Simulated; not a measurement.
# The k-point mesh at two smearing widths for FeNiPt₆ (P4mm, 8 atoms in the cell)

```
CELL_PARAMETERS angstrom
      3.85833     0.00000     0.00000
      0.00000     3.85833     0.00000
      0.00000     0.00000     7.67528
ATOMIC_POSITIONS crystal
  Fe 0.00000 0.00000 0.00651
  Ni 0.00000 0.00000 0.50000
  Pt 0.50000 0.50000 0.00000
  Pt 0.50000 0.50000 0.50000
  Pt 0.50000 0.00000 0.24875
  Pt 0.50000 0.00000 0.75125
  Pt 0.00000 0.50000 0.24875
  Pt 0.00000 0.50000 0.75125
```
Moments meant for the start (each program seeds them in its own way; μB, in the order of the atoms Fe Ni Pt Pt Pt Pt Pt Pt): 4.0 2.0 0.0 0.0 0.0 0.0 0.0 0.0.

Base method: LDA (PW92), default PAW files made with PBE (plane waves).

Base settings: basis.ecutwfc = 420 eV; kpoints.mp_grid.grid = 5 5 2; hamiltonian.xc = lda; hamiltonian.pseudopotentials = {kind: paw} (the program's default PAW files); magnetization.spin_polarized = true; scf.occupations.method = gaussian; scf.occupations.width = 0.1 eV.

The count of work is k-points × plane waves × bands × iterations; it is no time. Core times come from one kind of shared machine, to one figure; runs under 30 s give none.

**The k-point mesh**

The second cell is the first with its lattice scaled by 0.98.

Only quantities that move along the ladder and can be compared are tabulated.

The magnetic state is not the same in all runs (site moments differ, or a search went on to a lower state), so steps between rows are not convergence errors alone.

| kpoints.mp_grid.grid | free energy less the last step's (meV/atom) | energy of the compressed cell less the first (meV/atom) | pressure (GPa) | largest difference of a force vector from the last step's (eV/Å) | net moment (μB/atom) | count of work / last | core time / last (rough) |
|---|---|---|---|---|---|---|---|
| 2 2 1 | -7.36 | -34.53 | -14.17 | 0.066 | 0.549 | 0.11 | – |
| 4 4 2 | 10.83 | -0.45 | -8.28 | 0.026 | 0.746 | 0.40 | 0.3 |
| 5 5 2 | 11.22 | -1.64 | -8.40 | 0.022 | 0.658 | 0.40 | 0.4 |
| 6 6 3 | 10.61 | -3.31 | -8.61 | 0.009 | 0.563 | 0.79 | 0.7 |
| 7 7 4 | 0.00 | -3.89 | -8.76 | 0.000 | 0.573 | 1.0 | 1 |

Coarsest kpoints.mp_grid.grid that holds the pressure within 1 GPa of the last step, with all finer ones: 4 4 2, at 0.40 of the last step's count of work and about 0.3 of the last step's time; the step before is off by 5.4 GPa.

Coarsest kpoints.mp_grid.grid that holds the energy of the compressed cell less the first within 2 meV/atom of the last step, with all finer ones: 6 6 3; the step before is off by 2.3 meV/atom.

Coarsest kpoints.mp_grid.grid that holds the free energy within 5 meV/atom: not settled: the last two steps still differ by 11 meV/atom, over half the tolerance, so the ladder does not show it.

Agreement between neighbours does not prove convergence: 4 4 2 and 5 5 2 differ by 0.38 meV/atom in the free energy, yet lie about 11 meV/atom from the last step. Since the magnetic state is not the same in all runs, this offset may not come from the mesh alone.

**The k-point mesh at a smearing width of 0.02 eV**

In this ladder: scf.occupations.width = 0.02 eV.

Only quantities that move along the ladder and can be compared are tabulated.

```tsv
kpoints.mp_grid.grid	free energy less the last step's (meV/atom)	pressure (GPa)	largest difference of a force vector from the last step's (eV/Å)	net moment (μB/atom)	count of work / last	core time / last (rough)
3 3 2	-41.84	-9.41	0.022	0.583	0.13	–
5 5 3	8.47	-8.30	0.017	0.675	0.28	0.3
8 8 4	-3.07	-8.88	0.012	0.583	1.0	0.9
9 9 5	0.00	-8.78	0.000	0.591	1.0	1
```

Coarsest kpoints.mp_grid.grid that holds the pressure within 0.2 GPa: not settled: the last two steps still differ by 0.11 GPa, over half the tolerance, so the ladder does not show it.

Coarsest kpoints.mp_grid.grid that holds the forces within 0.02 eV/Å: not settled: the last two steps still differ by 0.012 eV/Å, over half the tolerance, so the ladder does not show it.

Coarsest kpoints.mp_grid.grid that holds the net moment within 0.05 μB/atom of the last step, with all finer ones: 8 8 4; the step before is off by 0.083 μB/atom.

On the base run: the starting cell comes from a database of computed structures (which also holds hypothetical and non-ambient phases and stackings), without a prior relaxation at this level. Its lattice was rescaled by up to half a per cent. One atom was moved a little off its site on purpose. The magnetic order is the one reached from the typed start; others were not searched systematically. In the base run, with a pressure of about -8 GPa the cell is away from its equilibrium volume at this level. The program's pressure includes its estimate of the finite-basis (Pulay) stress. Without a gap this mesh is coarse (it stands for a supercell whose shortest vector is 15 Å).

Keys are those of the program.
